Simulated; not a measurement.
Start from a 10-atom supercell of LiNbO3 (space group R3c, No. 161) at its relaxed geometry.

```
LiNbO3
1.0
    5.13676     0.00000     0.00000
   -2.56838     4.44856     0.00000
    0.00000    -2.96571     4.62904
Li Nb O
2 2 6
Direct
  0.70208   0.40416   0.10625
  0.20208   0.40416   0.60625
  0.98410   0.96819   0.95229
  0.48410   0.96819   0.45229
  0.62226   0.49878   0.76353
  0.87652   0.14127   0.76353
  0.26475   0.88701   0.76353
  0.76475   0.14127   0.26353
  0.37652   0.49878   0.26353
  0.12226   0.88701   0.26353
```

The values are results of plane-wave PAW DFT at the r2SCAN level (unnamed code 500 eV), scalar-relativistic without spin-orbit coupling, earlier PAW set, not measurements.

One neutral defect a cell, atoms relaxed at fixed cell.

One change was made to it. Results:

| quantity | base | after |
|---|---|---|
| largest displacement of a host atom from its site in the perfect cell | – | 0.28 Å |
| pressure | 0.0 GPa | 6.4 GPa |

Question: Which of these changes matches the shifts?
(A) Nb on a Li site (antisite)
(B) Cu on a Nb site
(C) H interstitial (started 1.74 Å from the nearest host atom)
(D) Zr on a Nb site

Answer: D, Zr on a Nb site. For comparison, the pressure in the other runs: Nb on a Li site (antisite) gives 9.5 GPa; Cu on a Nb site gives -7.3 GPa; H interstitial (started 1.74 Å from the nearest host atom) gives 1.7 GPa.

In so small a cell the defect repeats every few ångströms: this is an ordered compound, not a dilute defect. With Cu on a Nb site, the run ended with local moments (about 0.6 μB in size on Cu) that cancel over the cell. No Hubbard U is applied and the magnetic state is the run's own (Li2NbCuO6 without a net moment); small cells can't hold the antiferromagnetic order that many such compounds have, so gaps and moments can be off.
